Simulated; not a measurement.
Functionals compared on H on the 1x1 (0001) surface of epsilon TaN (cut with top plane 2 Ta), one in a 1x1 cell, started at the site 'over N at depth 1.4 Å', in the program (plane waves, PAW). The structure was relaxed with PBE; the other rows are single points on it, each with its references at the same level. Cutoff 420 eV (500 eV for r2SCAN).

Host crystal: epsilon TaN, a metal or without a clear band gap (PBE).

Set-up: 21 atoms, 8.7 Å thick at the start under the adsorbate (thin: gaps and levels are the slab's own); mesh 6x6x1; 0.1 eV smearing; dipole correction on; 8 atoms held, the rest relaxed; held to the start's symmetry, so lower structures may exist; no spin, no spin-orbit, no U, no dispersion correction. At the end it is bonded to 2 Ta. In PBE it is, or lies within 0.03 eV of, the lowest of the starts that converged. These notes are the PBE run's. Adsorption energies are against ½ H2(g). A negative adsorption energy means that the adsorbate is more stable on the surface than in its reference.

```tsv
functional	adsorption energy (eV)	work function of the top face (eV)	change of the work function (eV)	rough cost of the single point
PBE	-1.44	4.57	0.06	–
RPBE	(withheld)	(withheld)	(withheld)	around 2.0 core-minutes (rough)
r2SCAN	-1.55	4.59	0.06	about 4 core-minutes (a rough figure)
```

Problem. Some entries are withheld; supply them.

Solution. 
- RPBE, adsorption energy (eV): -1.32
- RPBE, work function of the top face (eV): 4.43
- RPBE, change of the work function (eV): 0.07

The program is a code for electronic structure.
